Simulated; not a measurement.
A junction of ZnS and ZnSe (zinc blende or diamond type) with the (001) plane, the lattice of ZnSe, an extra in-plane strain of -3 %, plain interfaces has a valence offset of +0.55 eV and a conduction offset of -0.21 eV (ZnSe less ZnS; cell of 6/6 layers).

Plane-wave PAW runs of the program at 420 eV without spin–orbit coupling: superlattices relaxed at PBE give the line-up of the potential, and HSE06 the edges of the strained bulks, on coarser meshes and at the points of PBE's edges. Conduction edges are the lowest valleys, and lattices are PBE's, which mostly lie over measured ones. Materials are held in the type named, stable or not, and perovskites are cubic and untilted by symmetry.

The pair is picked from cases where an offset moves by 0.05 eV or more; larger jumps than 0.2 eV per 1 % of strain, or 0.6 eV, are left out as doubtful line-ups.

Problem. How do they change on going to an extra in-plane strain of 0 %, all else kept?

Solution. The valence offset moves by -0.25 eV to +0.30 eV, and the conduction offset stays within 0.05 eV, at -0.23 eV.
